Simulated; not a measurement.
# Ti on a Au site (surface) in a 3x3 cell of the 1x1 (111) surface of fcc Au (the real clean face reconstructs)

Computed with PBE (plane waves to 420 eV, PAW).

Set-up: 36 atoms, 7.2 Å thick at the start (thin: gaps and levels are the slab's own); mesh 4x4x1; 0.1 eV smearing; dipole correction on; 9 atoms held, the rest relaxed; symmetry of the start imposed; no spin, no spin-orbit, no U.

```json
{
 "formation energy against fcc Au, hcp Ti": "-0.44 eV",
 "work_function_of_the_top_face": "5.10 eV",
 "change_of_the_work_function": "-0.027 eV",
 "change_of_the_step_from_the_bottom_to_the_top_vacuum_level_against_the_clean_slab": "-0.072 eV",
 "energy_released_by_relaxation": "0.25 eV",
 "inward_move_of_the_Ti_atom_from_the_Au_site_of_the_clean_slab": "0.19 Å"
}
```
